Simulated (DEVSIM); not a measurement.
System: Pd/Ta2O5/SiO2/p-Si capacitor, at 300 K.

```tsv
layer (left to right)	material	thickness (nm)	Na (cm⁻³)
1	Ta2O5	16.0	-
2	SiO2	1.50	-
3	Si	490	1.4e18
```

Metal gate on the left, work function 5.2 eV. Fixed charge at the semiconductor interface -1.1e11 cm⁻² (in units of +e); no interface traps.

This is a model device: material constants are rounded textbook-type values typed into the input, and sizes, dopings and lifetimes were drawn at random. Values at 300 K.

```
parameter      Ta2O5  SiO2       Si
-------------  -----  ----  -------
gap (eV)         4.4     9    1.124
affinity (eV)    3.3   0.9     4.05
permittivity      24   3.9     11.7
Nc (cm⁻³)          -     -  2.86e19
Nv (cm⁻³)          -     -   3.1e19
```

DEVSIM, 1D Poisson equation in equilibrium, Boltzmann statistics, complete ionisation; no quantum confinement or tunnelling. Metal contacts follow the ideal Schottky-Mott rule: no Fermi-level pinning, no interface dipoles.

The substrate doping was swept, all else fixed.

```
substrate doping (cm^-3)  flat-band voltage (V)  minimum of the low-frequency capacitance (μF/cm²)
------------------------  ---------------------  -------------------------------------------------
7e16                                       0.20                                             0.0865
1.4e17                                     0.19                                              0.118
2.8e17                                     0.17                                              0.150
7e17                                       0.15                                              0.211
1.4e18                                     0.13                                              0.269
2.8e18                                     0.11                                              0.326
```

From the first row to the last the flat-band voltage goes from 0.20 to 0.11. From the first row to the last the minimum of the low-frequency capacitance goes from 0.0865 to 0.326.
